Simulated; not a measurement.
```xyz
27
Lattice="3.8940 0.0002 0.0474 0.0002 3.8941 -0.0426 -0.2596 0.2989 31.1734" Properties=species:S:1:pos:R:3 pbc="T T T"
Ga     0.4868     3.9321     3.6667
Ga     2.4674     1.9982     0.8921
Ga     0.4162     3.9931     9.1717
Ga     2.3975     2.0152     6.4650
Ga     0.4507     4.0554    14.7433
Ga     2.3310     2.0783    11.9706
P      0.5037     1.9702     2.2914
P      0.4335     2.0308     7.8172
P      2.4166     3.9474     5.0659
P      0.3675     2.0933    13.3433
P      2.3470     4.0100    10.5734
Ce     0.4363     0.2157    19.3941
Ce     2.4174     2.1331    16.7651
Ce     0.3603     0.2818    24.7701
Ce     2.3467     2.1956    22.0822
Ce     0.2879     0.3444    30.0876
Ce     2.2690     2.2612    27.4583
O      2.4000     0.1985    17.9301
O      0.4556     2.1448    17.8371
O      2.3262     0.2644    23.4477
O      0.3809     2.2126    23.4043
O      0.4197     2.1773    20.6338
O      2.3676     0.2315    20.6978
O      2.2487     0.3301    28.9637
O      0.3010     2.2788    28.9736
O      0.3388     2.2461    26.1752
O      2.2875     0.2997    26.1972
```

The first 11 atoms are the substrate (GaP-zb), the rest the film (CeO2).

The numbers are results of PBE (plane waves to 420 eV, PAW), not measurements. Spin–orbit coupling is left out; PBE gaps are too small against experiment; cerium has no Hubbard term. Its k-point mesh 6×6×1, Fermi–Dirac width 0.05 eV.

### Question
Describe the contacts at the interfaces and say whether the stack has a gap at this level.

### Answer
A periodic stack without vacuum, ceria (0 0 1) on zinc-blende GaP (0 0 1) (film strained to the substrate, started from cuts of the bulks and a machine-learned relaxation; metallic at this level, with no gap by band count; slabs Ga6P5 and Ce6O10, which can lie off the formulas): substrate slab Ga6P5, film Ce6O10, surface cells [[1, 0], [1, 1]] and [[1, 0], [1, 1]], film strained by +0.8 and +0.8 %, outermost planes Ga/Ga and Ce/Ce as cut, which need not be the usual terminations and can put a slab off its formula.
| Item | Value |
|---|---|
| interface area | 15.2 Å² |
| period | 31.18 Å |
| heights between the nearest atoms of the two slabs at the two interfaces | 1.98 and 1.98 Å |
| Ce–Ga contacts across the interfaces within 1.22 times the sum of covalent radii | 8, mean 3.39 Å |
| spin-polarised check at this geometry | keeps a moment, energy -0.02 eV |
